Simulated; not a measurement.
**A computed series for ZnCu2SnS4: response to strain**

Take ZnCu$_{2}$SnS$_{4}$ (space group I-4, No. 82; a = 5.468 Å, c = 10.935 Å) as the base.

Strains are applied to the cell and any free atomic positions relax.

Computed with DFT with PBE, PAW potentials and a 420 eV plane-wave cutoff, spin-orbit coupling left out.

Notes on the quantities. pressure: mean of the normal stresses, compression positive.

```csv
case,electron mass,band gap,pressure
base,–,zero,0.0 GPa
isotropic strain −3.00 %,"0.072 mₑ along c, 0.077 mₑ across (at Γ)",0.30 eV,7.7 GPa
isotropic strain −2.25 %,"0.059 mₑ along c, 0.066 mₑ across (at Γ)",0.23 eV,5.5 GPa
isotropic strain −1.50 %,"0.046 mₑ along c, 0.055 mₑ across (at Γ)",[?],[?]
```

Problem. Fill in the withheld entries from the trend.

Solution. 
- isotropic strain −1.50 %, band gap: 0.17 eV
- isotropic strain −1.50 %, pressure: 3.4 GPa

Effective masses come from finite differences of ±0.01 Å⁻¹. Whether these cells are dynamically stable was not tested. The final runs are not spin-polarised. Gaps under 0.05 eV, about the width of the smearing, are given as zero. The zero or small gap of ZnCu2SnS4 can change with the level of theory.
